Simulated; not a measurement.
# Pressure series in Co2C

Take Co₂C (space group Pnnm, No. 58; non-magnetic) as the base.

Space group Pnnm (No. 58); a = 4.3006 Å, b = 4.3139 Å, c = 2.8402 Å, α = β = γ = 90.00°

```json
[
 {"atom": "Co", "site": "4g", "symmetry": "..m", "x": "0.3529", "y": "0.2561", "z": "0.0000"},
 {"atom": "C", "site": "2a", "symmetry": "..2/m", "x": "0.0000", "y": "0.0000", "z": "0.0000"}
]
```

Cell and atoms are relaxed at each pressure.

The values are results of PBEsol (PAW; 420 eV plane waves; no spin-orbit coupling), earlier PAW set, not measurements.

| P (GPa) | V (Å³/atom) |
|---|---|
| -1.99 | 8.845 |
| -1.00 | 8.813 |
| 0.30 | 8.773 |
| 0.70 | 8.761 |
| 1.51 | 8.737 |
| 2.99 | 8.693 |
| 4.99 | 8.637 |
| 7.50 | 8.569 |
| 9.99 | 8.504 |

A third-order Birch–Murnaghan fit to these points gives V₀ = 8.78 Å³/atom, B₀ = 288 GPa and B₀′ = 4.7. At pressure 10 GPa the volume is 96.8 % of V₀.

Load acts through the strain it causes; cell and atoms are relaxed under it. Whether these cells are dynamically stable was not tested. No other phases were tried under pressure. Seeded moments were not kept for the base. All final runs are without spin polarisation.
